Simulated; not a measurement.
## InP in the wurtzite structure (space group P6_3mc, No. 186; a model cell, its experimental status unchecked)

```
CELL_PARAMETERS angstrom
      4.20678     0.00000     0.00000
     -2.10339     3.64318     0.00000
      0.00000     0.00000     6.90294
ATOMIC_POSITIONS crystal
  In 0.33333 0.66667 0.00003
  In 0.66667 0.33333 0.50003
  P  0.33333 0.66667 0.37477
  P  0.66667 0.33333 0.87477
```

Computed with PBE (PAW; 420 eV plane waves; no SOC). Γ-centred 9×9×5 mesh, Fermi–Dirac width 0.05 eV.

| Item | Value |
|---|---|
| Volume per atom | 26.45 Å³ |
| Density | 4.58 g/cm³ |
| Band gap | 0.50 eV, direct at Γ |
| Electron mass | 0.042 mₑ along c, 0.045 mₑ across |
| Total energy | -3176.999 eV/atom (σ→0; compares only within this code and set-up) |

Masses are band curvatures over ±0.01 Å⁻¹ around the edge. Stability against distortions was not tested. This is not the structure that InP has at room temperature and ambient pressure.
